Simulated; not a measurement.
CO on the 1x1 (111) surface of fcc Pt, one in a 1x1 cell, energies for each (6.8 Å²). Energies are against CO(g), without zero-point or thermal terms; each row is named by its start.

These are PBE (plane waves to 420 eV, PAW) values and carry that method's errors.

Model: 4-atom slab, 6.9 Å thick at the start under the adsorbate (thin: gaps and levels are the slab's own), 12x12x1 mesh, Fermi-Dirac 0.1 eV, dipole correction, 2 atoms held, the rest relaxed; each run with such symmetry as its start has; no spin, no spin-orbit, no U, no dispersion correction.

A negative adsorption energy means that the adsorbate is more stable on the surface than in its reference. In the bridge run the whole top Pt layer slid sideways by 0.7 Å and took the CO along, so the CO still sits on a bridge, but the layer has left its fcc stacking and the energy includes that shift. Heights count from the host atoms within 0.3 Å of the top one.

```csv
starting site,E_ads (eV),height (Å),nearest host atom (Å),bonded to,Δ work function (eV),lateral drift (Å)
top Pt,-0.90,1.85,Pt 1.85,Pt,-0.14,0.0
hollow Pt-Pt-Pt over Pt at depth 2.3 Å,[?],1.40,Pt 2.14,3 Pt,1.30,0.0
hollow Pt-Pt-Pt over Pt at depth 4.6 Å,-0.73,1.40,Pt 2.14,3 Pt,[?],0.0
bridge Pt-Pt (span 2.8 Å),-0.78,1.50,Pt 2.05,2 Pt,0.97,0.7
```

Task: Complete the blanks.

Result: 
- hollow Pt-Pt-Pt over Pt at depth 2.3 Å, E_ads (eV): -0.67
- hollow Pt-Pt-Pt over Pt at depth 4.6 Å, Δ work function (eV): 1.29
